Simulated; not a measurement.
Start of a relaxation of ZrS2 on GaSe (ZrS2 octahedral (1T); with Se of the lower layer towards S of the upper; layers strained to one cell):

```
CELL_PARAMETERS angstrom
      3.77091     0.00000     0.00000
     -1.88546     3.26571     0.00000
      0.00000     0.00000    28.80000
ATOMIC_POSITIONS crystal
  Se 0.66667 0.33333 0.31250
  Ga 0.33333 0.66667 0.35313
  Ga 0.33333 0.66667 0.43854
  Se 0.66667 0.33333 0.47917
  S  0.66667 0.33333 0.58681
  Zr 0.33333 0.66667 0.63715
  S  0.00000 0.00000 0.68750
```

Level of theory: PBE+D3(BJ) (plane waves to 420 eV, PAW). Spin–orbit coupling is left out. Its k-point mesh 9×9×1, Fermi–Dirac width 0.01 eV. A dipole correction is on.

Held fixed: the whole cell; free forces relaxed under 0.012 eV/Å.

Problem. What does it relax into, and how much energy is released?

Solution. The energy falls by 0.094 eV, and the end has space group P3m1, which the start had and the run cannot lower; the largest move of an atom within the cell is 0.285 Å (S5).

```
CELL_PARAMETERS angstrom
      3.77091     0.00000     0.00000
     -1.88546     3.26571     0.00000
      0.00000     0.00000    28.80000
ATOMIC_POSITIONS crystal
  Se 0.66667 0.33333 0.30631
  Ga 0.33333 0.66667 0.34733
  Ga 0.33333 0.66667 0.43223
  Se 0.66667 0.33333 0.47320
  S  0.66667 0.33333 0.59672
  Zr 0.33333 0.66667 0.64521
  S  0.00000 0.00000 0.69380
```
